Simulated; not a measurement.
Consider a (001) superlattice of 6 layers of MgSe and 6 of AgCl (both in the rock salt type), in-plane lattice that of AgCl; the cell holds Mg6Se6Ag6Cl6. Offsets are the edge of AgCl less that of MgSe.

Methods: PBE (plane waves to 420 eV, PAW); HSE06 (plane waves to 420 eV, PAW). Geometries and values that name no level are of the first. Scalar-relativistic, without spin–orbit coupling; PBE gaps are too small against experiment. Its k-point mesh 6×6×1, Fermi–Dirac width 0.01 eV. HSE06 ran on meshes of its own (5×5×4); its edges and gaps are taken over the mesh and over extra points off it, mostly where PBE has its edges.

Question: Predict its period, gap and band alignment.

Answer: 
```
Property                                                                                Result
-----------------------------------------------------------------------  ---------------------
period                                                                                 33.04 Å
in-plane lattice vector                                                                3.968 Å
strain of bulk MgSe held on this lattice, in plane and along the normal  +1.89 %, then -1.09 %
PBE gap of the superlattice over the mesh and listed points off it                     0.73 eV
valence offset, AgCl less MgSe (PBE)                                                  -0.63 eV
conduction offset, AgCl less MgSe (PBE)                                               -1.32 eV
alignment (PBE)                                                            type II (staggered)
valence offset, AgCl less MgSe (HSE06 edges on the PBE line-up)                       -1.10 eV
conduction offset, AgCl less MgSe (HSE06 edges on the PBE line-up)                    -1.11 eV
alignment (HSE06 edges on the PBE line-up)                                 type II (staggered)
```
